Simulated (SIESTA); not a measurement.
A user runs SIESTA on the (110) slab of InP (cut from a parent of space group no. 216; 16 atoms in the cell) and asks whether the run is sound. The aim is a self-consistent single point with DFT, GGA PBE, numerical atomic orbitals DZP, PseudoDojo PBE standard norm-conserving potentials (rewritten from UPF to PSML).

This input was run:

```
# files in the folder: In.psml P.psml (PseudoDojo PBE standard)
SystemName  In9P8
SystemLabel InP

NumberOfAtoms                17
NumberOfSpecies              2
%block ChemicalSpeciesLabel
  1 49 In
  2 15 P
%endblock ChemicalSpeciesLabel
LatticeConstant              5.779377 Ang
%block LatticeVectors
     1.000000000    0.000000000    0.000000000
     0.000000000    1.414213504    0.000000000
     0.000000000    0.000000000    2.813815399
%endblock LatticeVectors
AtomicCoordinatesFormat      Bohr
%block AtomicCoordinatesAndAtomicSpecies
     0.000000000    9.653279695   13.393239660  1
     5.460719850    5.791967817    9.448619384  1
     5.460719850   13.514591573    9.448619384  1
     0.000000000    1.930655939   13.393239660  1
     0.000000000    1.930655939   21.282295828  1
     5.460719850   13.514591573   17.337859937  1
     5.460719850    5.791967817   17.337859937  1
     0.000000000    9.653279695   21.282295828  1
     2.730359925    9.653279695    9.448619384  2
     8.191079776   13.514591573   13.393239660  2
     8.191079776    5.791967817   13.393239660  2
     2.730359925    1.930655939    9.448619384  2
     2.730359925    1.930655939   17.337859937  2
     8.191079776    5.791967817   21.282295828  2
     8.191079776   13.514591573   21.282295828  2
     2.730359925    9.653279695   17.337859937  2
    -0.092013129    2.099070918   20.956701781  1
%endblock AtomicCoordinatesAndAtomicSpecies

XC.functional                GGA
XC.authors                   PBE
PAO.BasisSize                DZP
PAO.EnergyShift              0.005 Ry
MeshCutoff                   300 Ry
%block kgrid.MonkhorstPack
    3   0   0  0.0
    0   2   0  0.0
    0   0   1  0.0
%endblock kgrid.MonkhorstPack
OccupationFunction           FD
ElectronicTemperature        100.0 meV

MaxSCFIterations             150
SCF.Mixer.Method             Broyden
SCF.Mixer.Weight             0.2
SCF.Mixer.History            6
SCF.DM.Tolerance             1.0E-05
Diag.ParallelOverK           true
WriteForces                  true
```

The program printed (abridged):

```
reinit: Reading from file input.fdf

reinit: System Name: In9P8
reinit: System Label: InP

coor:   Atomic-coordinates input format  =     Cartesian coordinates
coor:                                            (in Bohr units)

siesta: Atomic coordinates (Bohr) and species
   [... lines left out ...]
siesta: WARNING: Atoms    39    51 too close: rij =    0.199999 Ang
siesta: WARNING: Atoms    56    68 too close: rij =    0.199999 Ang
siesta: WARNING: Atoms    73    85 too close: rij =    0.199999 Ang
siesta: WARNING: Atoms    90   102 too close: rij =    0.199999 Ang
siesta: WARNING: Atoms   107   119 too close: rij =    0.199999 Ang
siesta: WARNING: Atoms   124   136 too close: rij =    0.199999 Ang
siesta: WARNING: Atoms   141   153 too close: rij =    0.199999 Ang
siesta: WARNING: Atoms   158   170 too close: rij =    0.199999 Ang
siesta: WARNING: Atoms   175   187 too close: rij =    0.199999 Ang
siesta: WARNING: Atoms   192   204 too close: rij =    0.199999 Ang
siesta: WARNING: Atoms   209   221 too close: rij =    0.199999 Ang
siesta: WARNING: Atoms   226   238 too close: rij =    0.199999 Ang
siesta: WARNING: Atoms   243   255 too close: rij =    0.199999 Ang
new_DM -- step:     1
Initializing Density Matrix...

Attempting to read DM from file... Failed...
DM filled with atomic data:

InitMesh: MESH = 64 x 90 x 180 = 1036800
InitMesh: Mesh cutoff (required, used) =   300.000   335.116 Ry

stepf: Fermi-Dirac step function
        iscf     Eharris(eV)        E_KS(eV)     FreeEng(eV)     dDmax    Ef(eV) dHmax(eV)
   scf:    1    -6869.262738    -8667.244521    -8667.482782 21.152590 -2.796085131.784467
   scf:    2    -5255.793198    -8030.293651    -8030.457223 49.162590 -4.344697110.202328
   scf:    3    -8671.211793    -9016.252880    -9016.590107 42.077441 -3.879475 30.917332
   scf:    4    -9064.667610    -9054.314442    -9054.508767  4.493273 -4.145613  4.413345
   scf:    5    -9059.109899    -9057.379430    -9057.610859  2.998252 -4.060615  1.651035
   [... 31 lines left out ...]
   scf:   37    -9058.037511    -9058.037517    -9058.292083  0.000215 -4.082609  0.000225
   scf:   38    -9058.037522    -9058.037519    -9058.292083  0.000085 -4.082614  0.000078
   scf:   39    -9058.037517    -9058.037518    -9058.292083  0.000028 -4.082612  0.000036
   scf:   40    -9058.037519    -9058.037518    -9058.292083  0.000004 -4.082613  0.000014
SCF Convergence by DM+H criterion
max |DM_out - DM_in|         :     0.0000038025
max |H_out - H_in|      (eV) :     0.0000142565
SCF cycle converged after 40 iterations

Using DM_out to compute the final energy and forces

siesta: E_KS(eV) =            -9058.0375

siesta: E_KS - E_eggbox =     -9058.0375

siesta: Atomic forces (eV/Ang):
     1    0.354221   -0.115232    1.164399
     2   -0.447409   -0.002139    1.011714
     3   -0.458927    0.015072    0.965211
     4    0.439830    0.113622    2.632999
     514622.780637************51687.791632
     6   -0.518528    1.669931    2.292251
     7    0.268960   -2.179461    3.337217
     8   -0.072101    0.663978   -0.561097
     9   -0.168924   -0.004533   -1.079417
    10    0.210912   -0.172458    0.001517
   [... lines left out ...]
siesta: FreeEng =     -9058.292083
siesta: Cell volume =        768.163483 Ang**3
   [... lines left out ...]

siesta: Pressure (static):
siesta:                Solid            Molecule  Units
siesta:           0.05618339         -0.00044711  Ry/Bohr**3
siesta:           5.15852131         -0.04105171  eV/Ang**3
siesta:        8264.86230768        -65.77209339  kBar

siesta: Electric dipole (a.u.)  =   -0.000000   -0.000000   -0.379680
siesta: Electric dipole (Debye) =   -0.000000   -0.000000   -0.965050
```

Question: Can these results be used? Check the input.

Answer: The run is not sound. The fault is one atom entered twice. Two nuclei at or near one point give a huge ion-ion repulsion and overlapping cores, and the electron count is too high as well. To fix it, remove the duplicate atom. The run converged in 40 iterations without an error; against the sound input the largest force goes from 1.313 to 60000 eV/Å. The full log also holds: “siesta: WARNING: Atoms     5    17 too close: rij =    0.199999 Ang” and “siesta: WARNING: Atoms    22    34 too close: rij =    0.199999 Ang”.

The sound input it was made from differs as follows (other fixes are possible):
```diff
-SystemName  In9P8
+SystemName  InP
-NumberOfAtoms                17
+NumberOfAtoms                16
-    -0.092013129    2.099070918   20.956701781  1
```

With that input, the run converged in 15 iterations: free energy E − TS -15965.7075 eV; top of the valence band (on the code's own zero) -4.76 eV; gap on the k-point mesh 0.69 eV; pressure averaged over the cell with its vacuum 1.92 GPa; largest force (vector length) 1.313 eV/Å (DFT, GGA PBE, numerical atomic orbitals DZP, PseudoDojo PBE standard norm-conserving potentials (rewritten from UPF to PSML)).

On the sound input: the starting cell comes from a database of computed structures (which also holds hypothetical and non-ambient phases and stackings), without a prior relaxation at this level. The slab is cut from that crystal, and its faces are unrelaxed. Its lattice was rescaled in the plane by a random factor within 2.5 % of one. Spin polarisation is off, though cut faces can carry moments; a gap of a slab can lie between surface states. Values carry the incompleteness of an atom-centred basis. Forces in this geometry exceed 1 eV/Å.
